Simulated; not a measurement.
A relaxation of the atoms of Hf2Ge (I4/mcm, lowered to Fmm2 at the start by moving one atom; 6 atoms in the cell) with the program.

Level of theory: LDA (PW92), default PAW files made with PBE (plane waves).

The change in words: one atom moved by 0.15 angstrom; relax: default → atoms; relax.f_tol: default → 0.001 eV/Å. Reference geometry:
```
CELL_PARAMETERS angstrom
     -3.28040     3.28040     2.63854
      3.28040    -3.28040     2.63854
      3.28040     3.28040    -2.63854
ATOMIC_POSITIONS crystal
  Hf 0.34424 0.15576 0.50000
  Hf 0.65576 0.84424 0.50000
  Hf 0.15576 0.65576 0.81152
  Hf 0.84424 0.34424 0.18848
  Ge 0.25000 0.25000 0.00000
  Ge 0.75000 0.75000 0.00000
```

Reference input (self-consistent single point, DFT, LDA (PW92), plane waves, default PAW files made with PBE): basis.ecutwfc = 420 eV; kpoints.mp_grid.grid = 7 7 7; hamiltonian.xc = lda; hamiltonian.pseudopotentials = {kind: paw} (the program's default PAW files); scf.occupations.method = fermi_dirac; scf.occupations.width = 0.1 eV. This run's input differs from it in these lines:

```diff
@@ -9,3 +9,3 @@
     - { symbol: Hf, position: [0.655760, 0.844240, 0.500000] }
-    - { symbol: Hf, position: [0.155760, 0.655760, 0.811520] }
+    - { symbol: Hf, position: [0.171927, 0.671927, 0.843853] }
     - { symbol: Hf, position: [0.844240, 0.344240, 0.188480] }
@@ -22,2 +22,4 @@
   occupations: { method: fermi_dirac, width: 0.1 }
+relax:
+  f_tol: 0.001
 output:
```

The program printed (abridged):

```
   [... SCF lines of the steps left out ...]
relax step   1: F+E_penalty+E_count = -70343.10038313 eV  Δ(F+E_penalty+E_count) = +0.000e0 eV  max|allowed force component| = 7.605e-1 eV/Å  Δτ_max = 0.0000 Å  (9 SCF iters, dr2 threshold 1.00e-7 eV, accepted)
relax step   2: F+E_penalty+E_count = -70343.11757507 eV  Δ(F+E_penalty+E_count) = -1.719e-2 eV  max|allowed force component| = 7.051e-1 eV/Å  Δτ_max = 0.1963 Å  (7 SCF iters, dr2 threshold 3.61e-5 eV, accepted)
   [... lines left out ...]
relax step   5: F+E_penalty+E_count = -70343.18441942 eV  Δ(F+E_penalty+E_count) = -9.081e-6 eV  max|allowed force component| = 4.846e-3 eV/Å  Δτ_max = 0.0017 Å  (6 SCF iters, dr2 threshold 5.83e-9 eV, accepted)
relax step   6: F+E_penalty+E_count = -70343.18442406 eV  Δ(F+E_penalty+E_count) = -4.634e-6 eV  max|allowed force component| = 6.212e-5 eV/Å  Δτ_max = 0.0006 Å  (5 SCF iters, dr2 threshold 5.91e-9 eV, accepted)
relax step   7: F+E_penalty+E_count = -70343.18442406 eV  Δ(F+E_penalty+E_count) = -3.783e-10 eV  max|allowed force component| = 6.223e-5 eV/Å  Δτ_max = 0.0000 Å  (2 SCF iters, accepted)
the relaxation is at rest under the 4 symmetry operations that the run kept from its start: a minimum is not shown …
Stability not checked: this state was not tested for a lower state beside it, because too few of the mixer's solves of this state at the end of the SCF gave a …
Free energy (F): -70343.184424 eV
Internal energy: -70343.093659 eV  (E = F + TS)
E sigma→0 (E₀):  -70343.139041 eV
Entropy (-TS):   -0.090765 eV (-15.128 meV/atom)
Fermi energy:    18.826108 eV
--- Forces (eV/Å), atoms counted from 1 ---
  atom   1  Hf    -0.00002023     0.00001270     0.00000000
   [... lines left out ...]
    - { symbol: Hf, position: [0.15845470483750315, 0.6584547048375032, 0.8169094096750064] }
    - { symbol: Hf, position: [0.8469330357263676, 0.34693303572636747, 0.1938660714527353] }
    - { symbol: Ge, position: [0.2526947684364492, 0.2526947684364492, 0.00538953687289846] }
    - { symbol: Ge, position: [0.7526947684364492, 0.7526947684364492, 0.00538953687289846] }
```

The run converged. 

Summary of the result:
- Free energy E − TS (on the zero of these files) = -70343.1844 eV
- Fermi level (on the code's own zero) = 18.83 eV
- Pressure = -5.12 GPa
- Relaxation steps = 7

The starting cell comes from a database of computed structures (which also holds hypothetical and non-ambient phases and stackings), without a prior relaxation at this level. Its lattice was rescaled by up to half a per cent. For this run, on top of that: one atom moved by 0.15 angstrom. The relaxation keeps the symmetry of its start, so its end need not be a minimum. The program's pressure includes its estimate of the finite-basis (Pulay) stress.

Cost on one core of a shared machine: roughly 8 min.

Keys are those of the program.
